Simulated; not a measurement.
The reference is BeSe in the zinc blende structure (space group F-43m, No. 216; a = 5.129 Å).

Perturbation: full substitution Se → S, then cell and atoms are relaxed.

Levels (PAW): PBEsol (420 eV, no SOC); r2SCAN (500 eV, without spin-orbit coupling).

The geometry is relaxed with PBEsol.

```
Quantity                       Value
--------------------------  --------
PBEsol band gap              2.91 eV
PBEsol pressure             0.1 kbar
PBEsol smallest direct gap   5.54 eV
```

**Question.** Predict the band gap, pressure and smallest direct gap from r2SCAN.

**Answer.** The band gap increases by 0.64 eV to 3.55 eV; the pressure increases by 19.1 kbar to 19.2 kbar; the smallest direct gap goes up by 0.68 eV to 6.22 eV.

Single points use the geometry relaxed with PBEsol. Their cutoffs differ, which shifts pressures a little. Semilocal Kohn–Sham gaps tend to fall short of experiment. Stability against distortions was not tested.
